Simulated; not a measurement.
Results of PBE (plane waves, PAW) for CsCl-type ScAg.

Numerical settings: plane-wave cutoff 500 eV, no spin polarisation, scalar-relativistic PAW data made under PBE.

Computed at the level's own relaxed cell.

Task: What does this level give for the equilibrium volume per atom and lattice constant a?

Result: 
- equilibrium volume per atom = 20.33 Å³/atom
- lattice constant a = 3.439 Å

The computed numbers hold no vibrational or temperature effects.

The program is a first-principles code.
